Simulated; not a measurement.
**Response to strain in NaI**

The parent structure is NaI in the rock salt structure (space group Fm-3m, No. 225).

```
NaI
1.0
    0.00000     3.20105     3.20105
    3.20105     0.00000     3.20105
    3.20105     3.20105     0.00000
Na I
1 1
Direct
  0.00000   0.00000   0.00000
  0.50000   0.50000   0.50000
```

Cartesian axes are those of the cell as printed.

Strains are applied to the cell and any free atomic positions relax; under biaxial strain the out-of-plane vector relaxes too.

Calculations: PBEsol, without spin-orbit coupling.

Notes on the quantities. energy relative to the base: free energy F.

```tsv
biaxial strain, plane normal [001], relaxed out of plane (%)	energy relative to the base (meV/atom)
-3	8.6
-2.5	5.9
-2	3.7
-1.5	2.0
-1	0.9
-0.5	?
0	0.0
```

Fit ΔE = Aε² + Bε³ (ε in %) to the rows shown and predict the withheld row.

Least squares on the printed values gives A = 0.855 and B = -0.034 meV/atom (largest residual 0.0 meV/atom); this predicts 0.2 meV/atom, and the run gives 0.2 meV/atom, in agreement.

Stability against distortions was not tested.
